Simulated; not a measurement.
Defect calculation: Al interstitial started as a split pair with Al in fcc Al

Level of theory: PBE, PAW (plane waves to 420 eV). Set-up: 108-site cell; 4×4×4 shifted k-points; start: split with Al along <100>; not converged in cell size; the relaxation kept the symmetry of the starting site; relaxed from one start, so a lower configuration may exist.

Neighbours after relaxation, in Å: of the emptied site: Al 1.20, Al 1.20, Al 2.72, Al 2.72, Al 2.72, Al 2.72; of the Al atom: Al 2.40, Al 2.52, Al 2.52, Al 2.52, Al 2.52, Al 2.81; of the Al atom: Al 2.40, Al 2.52, Al 2.52, Al 2.52, Al 2.52, Al 2.81.

Formation energies E_f are those of the neutral cell. Chemical conditions: host crystal and elements as references (Δμ(Al) = 0.00 eV; only phases computed here count, gases as isolated molecules at 0 K). Reference phases: Al: fcc Al.

The name describes the start; the neighbours show where the atoms ended.

```json
[
 {"charge": "0", "moment (μB)": "not spin-polarised", "point group": "D4h", "largest move off a lattice site (Å)": "0.34", "E_f, host crystal and elements as references (eV)": "2.96"}
]
```

Point groups are those of the whole cell at tolerances of 0.03 and 0.1 Å ("near" where only the looser one holds); none is given for unsettled states.
